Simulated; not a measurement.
# CuI: element substitutions

The reference is CuI in the zinc blende structure (space group F-43m, No. 216).

```
CELL_PARAMETERS angstrom
      0.00000     3.03967     3.03967
      3.03967     0.00000     3.03967
      3.03967     3.03967     0.00000
ATOMIC_POSITIONS crystal
  I  0.75000 0.75000 0.75000
  Cu 0.00000 0.00000 0.00000
```

Each row replaces one element on all its sites; cell and atoms are relaxed.

The values are results of PBE, PAW, 420 eV (no spin-orbit coupling), not measurements.

| case | band gap | lattice parameter a |
|---|---|---|
| base | 1.10 eV | 6.079 Å |
| Cu → B | 0.41 eV | 6.364 Å |
| Cu → Te | zero | 7.471 Å |
| I → Sb | zero | 5.865 Å |

Spin-orbit coupling, missing from the scalar runs, can matter with I. Whether these cells are dynamically stable was not tested. As relaxed here, BI, TeI and CuSb are hypothetical phases, not in the database extracts checked. The final runs are not spin-polarised. An odd electron count without spin: TeI.
